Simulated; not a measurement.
H on the O site (rutile SnO2 host)

Computed with PBE, PAW (plane waves to 420 eV). Cell: 72 sites, 2×2×3; final energies on a 2×2×2 shifted mesh. Site at the start: the O site. Finite-size correction: monopole term and site-potential alignment. Dielectric constants: PBE linear response of the host. Host gap at this level: 0.68 eV. Finite-size and sampling errors can reach tenths of an eV here. PBE underestimates the host's gap, which shifts levels and can delocalise carriers. Spin–orbit coupling is left out, which matters little for the O 2p and Sn 5s band edges here. Each state is the lowest found from its start.

Formation energies E_f are given with the Fermi level at the valence-band maximum. Chemical conditions: O-rich (Δμ(O) = 0.00 eV, Δμ(H) = -1.25 eV, bounded by H2O molecule; only phases computed here count, gases as isolated molecules at 0 K); Sn-rich (Δμ(O) = -2.31 eV, Δμ(H) = -0.097 eV, bounded by litharge SnO, H2O molecule; only phases computed here count, gases as isolated molecules at 0 K). Reference phases: H: H2 molecule in a box, O: O2 molecule in a box.

```
charge         moment (μB)  largest move off a lattice site (Å)  image correction with alignment (eV)  E_f, O-rich (eV)  E_f, Sn-rich (eV)
------  ------------------  -----------------------------------  ------------------------------------  ----------------  -----------------
+1      not spin-polarised                                 0.12                                  0.07              3.33              -0.14
0*                quenched                                 0.09                                     –                 –                  –
−1*     not spin-polarised                                 0.08                                     –                 –                  –
```

* At this level the carrier isn't localised at the defect: at charge 0 electrons occupy the conduction band; at charge −1 electrons occupy the conduction band. Such a state is shallow or no state of the defect, and this cell gives it no level.

Starting moments that weren't kept: charge 0 began with 1 μB and ended with 0.0.

Flagged in the runs: a doubtful potential alignment, a host whose relaxation on this sampling wasn't shown to rest, a strain field that reaches the edge of the cell.

All states together cost around 40 core-minutes (rough).
